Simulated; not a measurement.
Unnamed-code run on Si (Fd-3m, 2 atoms in the cell): self-consistent single point.

Method: PBE0, default PAW files made with PBE (plane waves; the unnamed code).

```xyz
2
Lattice="0.0000 2.7014 2.7014 2.7014 0.0000 2.7014 2.7014 2.7014 0.0000" Properties=species:S:1:pos:R:3 pbc="T T T"
Si     1.3507     1.3507     1.3507
Si     0.0000     0.0000     0.0000
```

Reference input (self-consistent single point, DFT, PBE0, plane waves, default PAW files made with PBE): basis.ecutwfc = 420 eV; kpoints.mp_grid.grid = 6 6 6; hamiltonian.xc = pbe0; hamiltonian.pseudopotentials = {kind: paw} (the program's default PAW files); scf.occupations.method = fixed. This run's input differs from it in these lines:

```diff
@@ -17,2 +17,3 @@
   occupations: { method: fixed }
+  exx: { singularity: regularized }
 output:
```

Output (repeated stretches shortened):

```
   [... inner SCF lines left out ...]
SCF 1 stopped early in 2 iterations: F = -1271.572920 eV  dr2 = 1.78e-5
Functional: x = 0.75 pbe(κ = 0.804, μ = 0.2195149727645171) + 0.25 exact, c = pbe(β = 0.06672455060314922)
Exchange kernel: α = 0.2500, full range, Gygi–Baldereschi correction, v(0) = 17344.8258 eV·Å³, q-mesh 6×6×6, nearest image of the exchange supercell L = 22.92 …
SCF 2 stopped early in 6 iterations: F = -1272.919961 eV  dr2 = 1.07e-6
hybrid outer 1: dexx = +5.221e-3 eV, tail = 3.52e-6 eV
Exchange kernel: α = 0.2500, full range, Gygi–Baldereschi correction, v(0) = 17344.8258 eV·Å³, q-mesh 6×6×6, nearest image of the exchange supercell L = 22.92 …
SCF 3 converged in 3 iterations: F = -1272.919953 eV  dr2 = 2.29e-9
hybrid outer 2: dexx = +1.891e-7 eV, tail = 5.76e-9 eV, Δε = 8.29e-4 eV (about 3.75e-5 eV left of the loop's levels)
hybrid SCF converged: 2 outer / 9 inner (+2 warm-up), last move |dexx| = 1.89e-7 eV, tail = 5.76e-9 eV
Stability not checked (fock_operator)
Free energy (F): -1272.919953 eV
Frozen-core exchange: fock
Internal energy: -1272.919953 eV  (E = F + TS)
E sigma→0 (E₀):  -1272.919953 eV
Fermi energy:    5.712565 eV
--- Forces (eV/Å), atoms counted from 1 ---
  atom   1  Si     0.00000000    -0.00000000    -0.00000000
  atom   2  Si    -0.00000000     0.00000000    -0.00000000
--- Stress (GPa, compression-positive) ---
        1.969081       0.000000      -0.000000
        0.000000       1.969081      -0.000000
       -0.000000       0.000000       1.969081
  P = ⅓ Tr σ = 1.9691 GPa (19.691 kbar)
  The stress holds the Pulay correction. Without it, at fixed plane waves, as pw.x and ABINIT print it: P = 1.9449 GPa
```

The run converged, with 11 iterations in all over 3 SCF loops. Against the reference run the pressure moves little (1.99 to 1.97 GPa) and the gap on the mesh goes from 1.905 to 1.927 eV.

The starting cell comes from a database of computed structures (which also holds hypothetical and non-ambient phases and stackings), without a prior relaxation at this level. Its lattice was rescaled by a random factor within 2.5 % of one. The unnamed code's pressure includes its estimate of the finite-basis (Pulay) stress.

Keys are those of the unnamed code.
